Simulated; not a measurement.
# silicon: the defect B on the Si site + Sb on the Si site

All values below come from PBE, PAW (plane waves to 420 eV). Cell and caveats: 216-site cell; atoms relaxed at the Γ point alone, then a single point on 2×2×2 shifted k-points; start: the Si site; Si 2.37 Å away; no spin–orbit coupling; energies good to tenths of an eV; relaxed from one start, so a lower configuration may exist.

Neighbours after relaxation, in Å: of the B atom: Si 2.08, Si 2.08, Si 2.08, Sb 2.32; of the Sb atom: B 2.32, Si 2.60, Si 2.60, Si 2.60.

The name describes the start; the neighbours show where the atoms ended.

```
charge         moment (μB)  point group  largest move off a lattice site (Å)
------  ------------------  -----------  -----------------------------------
0       not spin-polarised          C3v                                 0.23
```

Point groups are those of the whole cell at tolerances of 0.03 and 0.1 Å ("near" where only the looser one holds); none is given for unsettled states.

All states together cost roughly 60 core-minutes.
